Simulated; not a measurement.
Starting geometry of a relaxation of a model of amorphous Al30O49 on fcc Al (111), as a machine-learned potential (CHGNet) left it. It is a model cell: composition and starting density were chosen by hand.

```xyz
127
Lattice="8.5743 0.0000 0.0000 0.0000 9.9007 0.0000 0.0000 0.0000 20.2669" Properties=species:S:1:pos:R:3 pbc="T T T"
Al     8.3881     0.5140    19.3566
Al     0.9662     3.7808    19.7290
Al     8.4958     6.1012     0.5713
Al     1.4981     8.2499     0.6516
Al     2.3703     1.0973    20.2517
Al     3.9250     3.2816    20.1319
Al     2.8437     5.8053     0.6153
Al     4.3286     8.2596     0.6523
Al     5.3318     0.3870    19.6002
Al     6.8843     3.0497     0.1181
Al     5.6603     5.8646     0.4360
Al     7.0826     8.4422     0.5163
Al     1.4451     0.5727     2.3940
Al     8.4681     3.4308     2.2702
Al     1.4050     5.7367     2.8687
Al     8.4979     8.1083     2.8453
Al     4.3343     0.7442     2.3859
Al     2.8056     3.3484     2.2549
Al     4.2400     5.7186     2.8777
Al     2.8552     8.1113     2.9299
Al     7.1908     0.7598     2.5086
Al     5.6472     3.2627     2.4888
Al     6.9882     5.7784     2.7719
Al     5.6847     8.2348     2.9561
Al     0.0410     0.0017     4.8636
Al     1.4713     2.3524     4.3172
Al     8.4383     5.0751     4.8882
Al     1.2981     7.4179     5.2231
Al     2.9610     0.0306     4.8231
Al     4.2451     2.4727     4.6491
Al     2.7710     4.7770     5.1659
Al     4.1528     7.2901     5.2282
Al     5.7996     0.1102     5.0048
Al     7.2453     2.5277     4.6879
Al     5.6307     4.8863     4.9972
Al     6.9980     7.4604     5.2187
Al     7.8733     1.2822     7.1694
Al     0.8152     3.3243     6.5683
Al     0.0705     6.6173     7.5677
Al     1.6873     9.4008     7.1202
Al     2.1884     2.0042     8.2550
Al     4.0218     4.5003     7.6281
Al     3.0524     6.8074     7.6738
Al     4.3078     9.5493     8.5840
Al     5.2585     1.8593     7.0244
Al     6.9487     4.0668     7.1153
Al     6.1850     6.7062     8.9340
Al     7.1413     8.8024     7.5395
Al     3.1589     6.3716    14.7504
Al     1.9207     8.5653    17.8942
Al     5.2161     0.4127    14.0116
Al     7.0394     2.5353    15.6879
Al     0.1042     3.6691    13.1987
Al     3.1457     2.8260    14.4554
Al     3.8015     1.1097    17.2533
Al     0.9915     4.2282    16.0423
Al     8.3834     6.7727    16.3026
Al     2.4086     6.9266    11.7406
Al     6.7014     9.6326    16.8145
Al     5.6495     4.5687    13.6997
Al     6.1905     7.5086    14.7958
Al     4.8974     7.2148    17.3119
Al     0.4264     0.2843    12.6931
Al     5.8519     7.5500    12.1095
Al     1.7012     4.7440     9.6265
Al     4.5324     5.4688    10.8286
Al     6.1577     0.6960    10.8239
Al     2.7110     9.5303    13.8798
Al     0.8498     0.8245    16.1456
Al     0.6786     6.7165    13.5995
Al     2.9666     1.0325    10.9863
Al     8.3273     8.5584    10.6553
Al     4.4102     2.5354    12.2853
Al     4.2272     4.1349    16.6881
Al     6.6803     4.5212    17.9176
Al     8.0678     5.4109    11.3966
Al     2.0949     5.9382    18.4193
Al     8.4546     2.1865    10.5143
O      6.6592     7.8089    16.6980
O      5.5855     8.3275     8.3768
O      2.4577     7.6691    13.6768
O      6.5528     0.8162    15.3617
O      3.4532     2.5045    16.2620
O      7.9649     7.8127     8.9610
O      1.5348     6.1670     8.5788
O      4.4687     5.9221     8.9080
O      3.8797     1.2984     8.0579
O      5.2159     5.4809    17.4219
O      3.8284     1.6161    19.0307
O      0.1922     2.0696    12.3677
O      7.8857     3.7976    19.0145
O      4.1221     4.6291    14.8455
O      2.8435     3.6466     8.7939
O      1.5778     9.4482    19.4114
O      5.0704     4.1809    12.0282
O      5.8004     1.3176    12.5155
O      6.3882     6.0445    10.6618
O      2.6988     5.2605    11.0194
O      5.1922     0.0408    17.6960
O      4.3670     0.1336    10.3214
O      1.4120     5.9719    15.1750
O      8.0151     5.0663    16.6504
O      2.4312     4.6881    17.1259
O      0.1599     2.4711    16.3006
O      4.4701     7.2757    15.5414
O      2.1883     0.0279    12.1916
O      8.0671     7.4988    14.7108
O      5.4930     3.9054    19.4950
O      5.9185     3.2395    16.8360
O      0.8326     7.1875    17.6627
O      0.1474     4.0870    10.2470
O      6.8002     1.4253    19.4444
O      1.0358     0.2367    14.4732
O      3.2497     7.3841    17.9436
O      1.0093     1.9345    19.3811
O      5.9946     6.2610    13.5053
O      5.4503     3.4395     8.0388
O      2.8906     8.4643     8.3612
O      7.2467     5.5100     8.1600
O      1.6289     1.6346     9.9597
O      5.8462     8.7152    13.5335
O      2.3247     0.1563    16.9805
O      6.5729     8.8142    11.0361
O      7.0311     3.5152    14.1947
O      8.3238     0.1021    17.4606
O      1.4707     3.5008    14.4135
O      4.1900     7.1417    11.5612
```

Level of theory: PBE, scalar-relativistic without spin-orbit coupling (plane waves to 420 eV, PAW). Sampling: a 2×2×1 Γ-centred mesh; Fermi-Dirac width 0.1 eV; no spin polarisation. The cell may change along c alone.

Bonds are counted up to Al-Al 2.66 Å, Al-O 2.26 Å, O-O 1.58 Å. Two cations that share two anions don't count as bonded, nor two that share one unless they lie closer than Al-Al 2.59 Å.

What does the relaxation do?

The energy falls by 50 meV/atom in 27 steps, and the largest force component goes from 1.22 to 0.028 eV/Å. Self-consistency was reached. The volume changes by +5.0 %, to 1806.7 Å³ (the energy change holds a step of up to some meV/atom where a fresh plane-wave basis is taken at the new cell). Stress components of up to 1.8 GPa stay. Mean coordination at one set of cut-offs (metal atoms count anions alone where O, N, F or Cl are present; crystal and film together): Al 2.00 to 1.91, O 3.18 to 3.04.

Which 12 atoms move most, and how (Å, apart from the cell's own change and a common shift)?


| atom | dx | dy | dz |
|---|---|---|---|
| Al70 | -0.22 | 1.08 | -0.10 |
| O81 | -0.41 | 0.59 | 0.75 |
| Al6 | -0.33 | 0.51 | 0.60 |
| O86 | 0.65 | -0.34 | 0.42 |
| Al48 | -0.38 | 0.07 | -0.60 |
| Al18 | -0.43 | -0.49 | 0.25 |
| O108 | -0.37 | 0.45 | 0.38 |
| Al7 | -0.58 | 0.32 | -0.18 |
| Al33 | -0.49 | -0.43 | -0.19 |
| Al14 | -0.36 | -0.54 | 0.04 |
| O84 | 0.30 | -0.28 | 0.48 |
| Al15 | -0.38 | -0.43 | -0.23 |
